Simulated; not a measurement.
Model: alpha-Al2O3(0001), fully hydroxylated, (sqrt3 x sqrt3)R30 cell, 3 oxygen layers, lowest OH layer fixed; cell 8.3 x 8.3 Å at 120°; about 4 Å thick over its heavy atoms, 18 atoms held. Computed with PBE-D3(BJ) (plane waves to 420 eV, PAW). Sampling: 1x1x1 k points. The slab states were run without spin polarisation. Slab thickness, cell and mesh are as stated and are not converged limits. All energies are electronic energies at 0 K, without vibrations. Relaxed states are local minima reached from one prepared geometry each.

Two relaxed structures of one slab, which carries what is left from the surface left by an earlier step (AlCl3 exchanges a ligand with a surface O-H group and HCl forms), after HCl has left. First:

```
atom     x (Å)  y (Å)  z (Å)
------  ------  -----  -----
O(0)     0.806  1.269  6.229
O(1)    -1.734  2.818  6.211
O(3)    -3.786  4.264  6.205
O(4)     0.954  4.212  6.137
O(5)    -1.561  0.057  6.162
O(6)    -1.548  5.435  6.180
O(7)    -3.885  1.596  6.507
Al(9)   -2.417  1.396  5.284
Al(13)  -2.392  4.197  4.959
O(15)   -0.918  1.366  4.037
O(16)   -3.132  2.667  4.036
O(19)   -0.741  4.234  4.022
H(48)    0.948  0.914  7.126
H(49)   -0.781  2.811  6.422
H(52)    1.297  4.219  7.041
H(53)   -1.368  0.154  7.105
H(54)   -1.570  5.107  7.096
H(55)   -4.717  2.006  6.154
H(56)   -6.324  2.919  7.086
Al(a0)  -3.415  3.143  7.490
Cl(a2)  -1.943  3.562  9.023
Cl(a3)  -5.253  3.277  8.785
```

Second:

```csv
atom,x (Å),y (Å),z (Å)
O(0),0.816,1.193,6.160
O(1),-1.871,2.724,6.429
O(3),-3.826,4.234,6.174
O(4),0.943,4.213,6.093
O(5),-1.565,0.042,6.193
O(6),-1.567,5.384,6.183
O(7),-4.030,1.482,6.296
Al(9),-2.400,1.359,5.255
Al(13),-2.419,4.200,4.931
O(15),-0.927,1.372,4.044
O(16),-3.111,2.667,4.042
O(19),-0.775,4.225,4.011
H(48),0.600,1.604,7.035
H(49),-1.061,2.728,7.074
H(52),0.882,3.809,6.989
H(53),-1.318,0.286,7.099
H(54),-1.555,5.069,7.096
H(55),-4.879,1.920,6.007
H(56),-6.617,2.904,7.101
Al(a0),-3.499,2.946,7.251
Cl(a2),0.004,2.747,8.560
Cl(a3),-3.948,2.963,9.278
```

### Question
Which Al-Cl bond breaks between them, and what is the energy change?

### Answer
```json
[
 {"pair": "Al(a0)-Cl(a2)", "first (Å)": "2.17", "second (Å)": "3.74", "change": "breaks"}
]
```
Energy change +0.74 eV. The freed Cl stays near the surface, 1.83 Å from H(49), which is still bound to O(1). O(1)-Al(a0) shortens from 2.14 to 1.84 Å, while O(1)-Al(13) stretches from 1.98 to 2.17 Å.

Here AlCl3 is the monomer.
